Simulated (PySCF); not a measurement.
PySCF 2.14.0, CCSD (frozen core)/def2-svp: Ga(Cl)3(NH3) (N.[Cl][Ga]([Cl])[Cl]), 8 atoms. The geometry is a generated start, not checked to be a minimum at this level.

```
Quantity                                               Value
-------------------------------  ---------------------------
task                                                    ccsd
basis                                               def2-svp
two-electron scheme              exact four-centre integrals
frozen core                                             true
mf.init_guess                                minao (default)
mf.DIIS                                      CDIIS (default)
mf.diis_space                                    8 (default)
mf.conv_tol                                  1e-09 (default)
basis functions (reference run)                          115
```

On 4 threads, 1 BLAS thread. Build: conda-forge: OpenMP (GNU), OpenBLAS with its own threads, libcint, Libxc. Single runs; times are not shown.

Values of mol.max_memory tried: 8000 MB, 4000 MB, 2000 MB, 1000 MB, 500 MB, 300 MB, 200 MB.

Question: Which of these memory settings still run, and by which path?

Answer: It runs down to 200 MB, the lowest tried, with the same result. At 8000 MB: SCF integrals in memory, transformation in memory. From 500 MB down: SCF integrals in memory, transformation through a file. From 300 MB down: direct SCF, transformation through a file.

```json
[
 {"mol.max_memory": "8000 MB", "path": "SCF integrals in memory, transformation in memory", "peak memory": "0.69 GiB"},
 {"mol.max_memory": "4000 MB", "path": "SCF integrals in memory, transformation in memory", "peak memory": "0.66 GiB"},
 {"mol.max_memory": "2000 MB", "path": "SCF integrals in memory, transformation in memory", "peak memory": "0.66 GiB"},
 {"mol.max_memory": "1000 MB", "path": "SCF integrals in memory, transformation in memory", "peak memory": "0.66 GiB"},
 {"mol.max_memory": "500 MB", "path": "SCF integrals in memory, transformation through a file", "peak memory": "0.97 GiB"},
 {"mol.max_memory": "300 MB", "path": "direct SCF, transformation through a file", "peak memory": "0.81 GiB"},
 {"mol.max_memory": "200 MB", "path": "direct SCF, transformation through a file", "peak memory": "0.81 GiB"}
]
```

Peak memory is the kernel's count for the largest process, libraries included and scratch files not. The peak passes the setting at 500 MB, 300 MB, 200 MB: it is no hard cap.
